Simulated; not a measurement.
Cell of Sb2Te3 on Bi2Te3 (facing atoms over hollows or bridges; layers strained to one cell), atoms relaxed in a fixed cell:

```yaml
crystal:
  lattice:
    - [4.35602, 0.00000, 0.00000]
    - [-2.17801, 3.77243, 0.00000]
    - [0.00000, 0.00000, 35.90000]
  atoms:
    - { symbol: Te, position: [0.33333, 0.66667, 0.25349] }
    - { symbol: Bi, position: [0.66667, 0.33333, 0.30191] }
    - { symbol: Te, position: [0.00000, 0.00000, 0.35892] }
    - { symbol: Bi, position: [0.33333, 0.66667, 0.41589] }
    - { symbol: Te, position: [0.66667, 0.33333, 0.46451] }
    - { symbol: Te, position: [0.00000, 0.00000, 0.54065] }
    - { symbol: Sb, position: [0.66667, 0.33333, 0.58742] }
    - { symbol: Te, position: [0.33333, 0.66667, 0.64105] }
    - { symbol: Sb, position: [0.00000, 0.00000, 0.69488] }
    - { symbol: Te, position: [0.66667, 0.33333, 0.74128] }
```

Method: PBE+D3(BJ) (plane waves to 420 eV, PAW). Scalar-relativistic, without spin–orbit coupling. Its k-point mesh 9×9×1, Fermi–Dirac width 0.01 eV. A dipole correction is on.

**Question.** Give the plane-averaged electrostatic potential energy of an electron along the normal (the smooth PAW potential), about its mean over the cell, from 5 Å under the lowest atom to 5 Å over the highest.

**Answer.** (z (Å), V (eV)): (4.188, 3.93); (4.487, 3.93); (4.787, 3.93); (5.086, 3.93); (5.385, 3.93); (5.684, 3.93); (5.983, 3.93); (6.282, 3.92); (6.582, 3.89); (7.030, 3.79); (7.330, 3.61); (7.629, 3.20); (7.928, 2.26); (8.227, 0.02); (8.526, -1.48); (8.825, -0.33); (9.125, 0.46); (9.424, -1.59); (9.723, -3.88); (10.022, -4.75); (10.321, -7.63); (10.620, -11.19); (10.920, -11.87); (11.219, -9.11); (11.518, -4.47); (11.817, -1.98); (12.116, -2.50); (12.565, -0.94); (12.864, 0.65); (13.163, -0.62); (13.462, -2.46); (13.762, -2.22); (14.061, -2.45); (14.360, -6.13); (14.659, -10.49); (14.958, -12.03); (15.257, -10.15); (15.557, -6.23); (15.856, -4.47); (16.155, -3.33); (16.454, -0.74); (16.753, 0.40); (17.052, -1.04); (17.352, -1.49); (17.651, 0.55); (18.100, 1.90); (18.399, 0.77); (18.698, -1.42); (18.997, -1.30); (19.296, 0.23); (19.595, -0.55); (19.895, -3.20); (20.194, -4.71); (20.493, -4.94); (20.792, -5.47); (21.091, -5.63); (21.390, -5.11); (21.690, -3.87); (21.989, -2.64); (22.288, -2.89); (22.587, -1.92); (22.886, 0.17); (23.185, -0.06); (23.634, -2.79); (23.933, -2.58); (24.232, -3.27); (24.532, -4.71); (24.831, -5.52); (25.130, -5.61); (25.429, -5.16); (25.728, -4.92); (26.027, -3.95); (26.327, -1.40); (26.626, 0.37); (26.925, -0.69); (27.224, -1.58); (27.523, 0.25); (27.822, 2.34); (28.122, 3.20); (28.421, 3.57); (28.720, 3.74); (29.169, 3.83); (29.468, 3.85); (29.767, 3.86); (30.066, 3.87); (30.365, 3.87); (30.665, 3.87); (30.964, 3.87); (31.263, 3.87); (31.562, 3.87)
